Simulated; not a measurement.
Base system: Li₃N (space group P6/mmm, No. 191; a = 3.6344 Å, c = 3.8645 Å). Axes: x lies along a and z along c of the hexagonal cell.

(Cell as relaxed with PBE.)

Levels (PAW): PBE (420 eV, spin-orbit coupling left out); r2SCAN (500 eV, no SOC).

Each level relaxes its own structure.

```csv
base,PBE,r2SCAN
volume per atom,11.05 Å³,10.88 Å³
lattice parameter a,3.634 Å,3.610 Å
band gap,1.06 eV,1.48 eV
```

Now apply this change: tensile biaxial strain of 3.03 % in the plane normal to [001], as in epitaxy on a mismatched substrate; the out-of-plane cell vector and the atoms relax.

| quantity | PBE | r2SCAN |
|---|---|---|
| mean in-plane stress (compression positive) | -3.9 GPa | -4.2 GPa |
| out-of-plane strain | -0.29 % | -0.27 % |
| shift of the gap caused by the change | -0.08 eV | -0.09 eV |
| smallest direct gap | 1.21 eV | 1.63 eV |

PBE's in-plane stress lies 0.3 GPa above r2SCAN's; PBE's smallest direct gap lies 0.42 eV below r2SCAN's. Neither level is exact; r2SCAN is the comparison here, not a measurement.

Stability against distortions was not tested.
